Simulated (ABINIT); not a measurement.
Checking a run of ABINIT on Rb2LiAlF6 (Fm-3m, 10 atoms in the cell). The aim is a self-consistent single point with DFT, PBEsol, plane waves, norm-conserving pseudopotentials (PseudoDojo nc-sr-04 PBEsol standard).

Cell that was meant: a = 5.7429 Å, b = 5.7429 Å, c = 5.7429 Å, α = 60.00°, β = 60.00°, γ = 60.00°.

Part of the input:

```
ntypat 4
znucl 37 3 13 9
typat 1 1 2 3 4 4 4 4 4 4
xred
        11.5109123645   11.5109123645   11.5109123645
         3.8369707882    3.8369707882    3.8369707882
         7.6739415763    7.6739415763    7.6739415763
```

Output, abridged:

```
 Symmetries : space group R3 m (#160); Bravais hR (rhombohedral)

 -outvars: echo values of preprocessed input variables --------
   [... lines left out ...]
     nproj     2     2     2

12 -116133 1 -1 1944                          pspcod,pspxc,lmax,lloc,mmax
     nproj     2     2     0

12 -116133 2 -1 1876                          pspcod,pspxc,lmax,lloc,mmax
     nproj     2     2     2

12 -116133 2 -1 832                           pspcod,pspxc,lmax,lloc,mmax
     nproj     2     2     1

   6.70897796E+03                                ecore*ucvol(ha*bohr**3)

_setup2: Arith. and geom. avg. npw (full set) are   11753.296   11753.243
--- !BeginCycle
solver: {iscf: 7, nstep: 80, nline: 4, wfoptalg: 0, }
tolerances: {tolvrs: 1.00E-12, }
...

     iter   Etot(hartree)      deltaE(h)  residm     vres2
 ETOT  1  -204.37176790267    -2.044E+02 1.540E-01 1.414E+03
 ETOT  2  -205.05414832393    -6.824E-01 9.439E-03 4.470E+03
 ETOT  3  -205.10121125896    -4.706E-02 6.971E-03 4.690E+03
 ETOT  4  -205.48601046314    -3.848E-01 2.210E-03 9.171E+02
 ETOT  5  -205.49998368564    -1.397E-02 5.660E-04 7.583E+02
   [... 13 lines left out ...]
 ETOT 19  -205.57207308568    -9.635E-12 8.149E-06 4.385E-09
 ETOT 20  -205.57207308566     1.876E-11 4.197E-06 2.519E-10
 ETOT 21  -205.57207308566     2.274E-13 1.786E-06 7.898E-12
 ETOT 22  -205.57207308567    -8.868E-12 9.181E-07 2.104E-13
 At SCF step   22       vres2   =  2.10E-13 < tolvrs=  1.00E-12 =>converged.

 Cartesian components of stress tensor (hartree/bohr^3)
  sigma(1 1)= -1.05138341E-02  sigma(3 2)= -1.30978525E-03
  sigma(2 2)= -1.05138341E-02  sigma(3 1)= -1.30978525E-03
  sigma(3 3)= -1.05138341E-02  sigma(2 1)= -1.30978525E-03

 ----iterations are completed or convergence reached----

 reduced coordinates (array xred) for   10 atoms
      11.510912364500     11.510912364500     11.510912364500
       3.836970788200      3.836970788200      3.836970788200
       7.673941576300      7.673941576300      7.673941576300
       0.000000000000      0.000000000000      0.000000000000
       3.465858973500      7.673941576300      7.673941576300
   [... lines left out ...]
 Fermi (or HOMO) energy (hartree) =   0.15701   Average Vxc (hartree)=  -0.34127
 Fermi (or HOMO) energy (eV) =   4.27252   Average Vxc (eV)=  -9.28635
total_energy        : -2.05572073085670E+02
   [... lines left out ...]
total_energy_eV     : -5.59390059163014E+03
band_energy         : -2.96401436623174E+01
...

-Cartesian components of stress tensor (GPa)         [Pressure=  3.0933E+02 GPa]
- sigma(1 1)= -3.09327625E+02  sigma(3 2)= -3.85352060E+01
- sigma(2 2)= -3.09327625E+02  sigma(3 1)= -3.85352060E+01
- sigma(3 3)= -3.09327625E+02  sigma(2 1)= -3.85352060E+01

 Calculation completed.
```

Task: Is this run sound? If not, what is wrong?

Result: The run is not sound. The fault is fractional and Cartesian coordinates mixed up. Numbers meant as fractions of the cell vectors were read as lengths, or the reverse, so the atoms sit in the wrong places. To fix it, make label and numbers agree, by changing either. The run converged in 22 iterations without an error; against the sound input the free energy rises by 16.3 eV/atom, the pressure goes from -0.74 to 309.3 GPa, the largest force goes from 0.093 to 112.6 eV/Å and no clean gap remains on the mesh (levels overlap or are partly filled), against 7.40 eV before.

An input that runs soundly differs in these lines (not the only fix; some lines may just follow from the change or write a value another way):
```diff
-xred
+xcart
```

With that input, the run converged in 13 iterations: free energy E − TS -5757.36 eV; top of the valence band (on the code's own zero) -0.75 eV; gap on the k-point mesh 7.40 eV; pressure -0.74 GPa; largest force (vector length) 0.093 eV/Å (DFT, PBEsol, plane waves, norm-conserving pseudopotentials (PseudoDojo nc-sr-04 PBEsol standard)).

On the sound input: the starting cell comes from a database of computed structures (which also holds hypothetical and non-ambient phases and stackings), without a prior relaxation at this level. Its lattice was rescaled by a random factor within 2.5 % of one.
